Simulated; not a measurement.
Functionals compared on H on the unreconstructed (100) surface of rock-salt YN (top plane N + Y), one in a 2x2 cell, started at the site 'hollow N-N-Y-Y', in the program (plane waves, PAW). The structure was relaxed with PBE; the other rows are single points on it, each with its references at the same level. Adsorption energies are against the clean slab and half an H2 molecule; a positive value means that H is less stable on this site than in H2. Cutoff 420 eV (500 eV for r2SCAN). The points keep PBE's geometry and the start's symmetry, so the relaxation of a polaron and the settling of charge on one site are left out.

Set-up: 33 atoms, 7.2 Å thick at the start under the adsorbate (thin: gaps and levels are the slab's own); mesh 3x3x1; 0.01 eV smearing; dipole correction on; 16 atoms held, the rest relaxed; start symmetry kept, larger cells not searched; spin-polarised, no spin-orbit, no U, no dispersion correction.

A dash marks a value that is undefined for that row or was read on another mesh.

```tsv
functional	adsorption energy (eV)	work function of the top face (eV)	magnetic moment of the cell (μB)	rough cost of the single point
PBE	1.44	3.86	0.99	–
RPBE	___	___	___	roughly 4 core-minutes
r2SCAN	1.49	–	1.00	very roughly 7 core-minutes
```

### Question
What belongs in the gaps?

### Answer

- RPBE, adsorption energy (eV): 1.51
- RPBE, work function of the top face (eV): 3.73
- RPBE, magnetic moment of the cell (μB): 1.00

The program is a quantum-chemistry and plane-wave code.
